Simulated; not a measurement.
Results of HSE06 (PAW) for zinc-blende ZnO (metastable phase).

Run with plane-wave cutoff 460 eV, 8×8×8 k mesh, Fermi–Dirac smearing 0.01 eV, scalar-relativistic PAW data made under PBE.

Properties against volume:

```csv
V (Å³/atom),P (GPa),direct gap at Γ (eV)
11.334,8.32,2.491
11.632,3.88,2.436
11.821,1.37,2.402
12.229,-3.39,2.328
12.527,-6.36,2.274
```

A straight line through the gaps at Γ against ln V gives a volume deformation potential dE_g(Γ)/d ln V of -2.2 eV: the gap at Γ widens under compression.

Measured, for comparison: band gap 3.27 eV (temperature not stated, no zero-point or thermal correction, thin film (phase not grown in bulk); the source names no primary; as tabulated in Aras and Kılıç (2014), arXiv:1312.4272).

Note: the relaxation could not lower the start's symmetry, so the cell can be a saddle point above a distorted one.

The program is an electronic-structure code.
